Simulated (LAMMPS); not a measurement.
System: a free spherical particle of Si (diamond structure), 15 Å across, 87 atoms, heated at 3e+12 K/s.

Model: classical MD, pair style tersoff/mod, file Si.tersoff.mod; code LAMMPS.

**Question.** Estimate the energy above the crystal at 0 K, the first temperature step at which 5 % of the atoms have moved over 2 Å for this model.

**Answer.** energy above the crystal at 0 K: 0.673 eV/atom; first temperature step at which 5 % of the atoms have moved over 2 Å: 1215 K.

Caution: the potential energy dips on heating as the particle rearranges, so no melting point is read from it.
